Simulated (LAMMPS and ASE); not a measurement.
Interatomic potentials scored against PBE on 5 thermal frames of Ag (fcc), 32 atoms, from DFT MD at 1140 K and 0 GPa (started from the crystal; by its diffusion the run was solid).

Reference: DFT, PBE, plane waves, the unnamed code's default PAW set, run with the unnamed code on a 2×2×2 k-mesh shifted by half a step, whose remaining sampling error enters the misses; rms force 0.59 eV/Å, static pressure -1.5 GPa, which carries the basis error of a finite cutoff. Potentials ran in LAMMPS and ASE. The MPtrj networks were trained on PBE and PBE+U, and their training set holds relaxations of crystals, many of these compositions among them. Potentials trained on another functional, or fitted to measurement, also carry the gap between that and the reference.

- fitted Lennard-Jones: Lennard-Jones 12-6 pair potential, with sigma and epsilon fitted to these very forces
- MEAM library.meam-Ag: classical MD, LAMMPS pair style meam, file library.meam (library.meam-Ag)
- SevenNet-l3i5: SevenNet-l3i5, trained on MPtrj
- EAM-type universal-3 set of Foiles, Baskes and Daw: classical MD, LAMMPS pair style eam, the elements' _u3.eam files (universal-3 set of Foiles, Baskes and Daw)
- SevenNet-0: SevenNet-0, trained on MPtrj
- EMT: effective-medium theory as shipped with ASE
- CHGNet r2SCAN: CHGNet transfer-learned on r2SCAN data
- CHGNet 0.3.0: CHGNet 0.3.0, trained on MPtrj (PBE and PBE+U)

Which of these can stand in for the reference forces here, and which do worse than predicting no force at all?

Best of all: SevenNet-l3i5, 8 % of the rms force. Best of those that run as cheap classical or fitted potentials: EAM-type universal-3 set of Foiles, Baskes and Daw, 9 %. Within 20 %: fitted Lennard-Jones, SevenNet-l3i5, EAM-type universal-3 set of Foiles, Baskes and Daw, SevenNet-0, EMT, CHGNet 0.3.0. Worse than zero force: MEAM library.meam-Ag. All, as per cent of the rms force: SevenNet-l3i5 8, EAM-type universal-3 set of Foiles, Baskes and Daw 9, CHGNet 0.3.0 9, SevenNet-0 9, fitted Lennard-Jones 12, EMT 19, CHGNet r2SCAN 39, MEAM library.meam-Ag 127.

Caution: the potential MEAM library.meam-Ag is a first-neighbour MEAM set with a 4 Å cutoff, used here without a parameter file and away from the static properties it was fitted to.
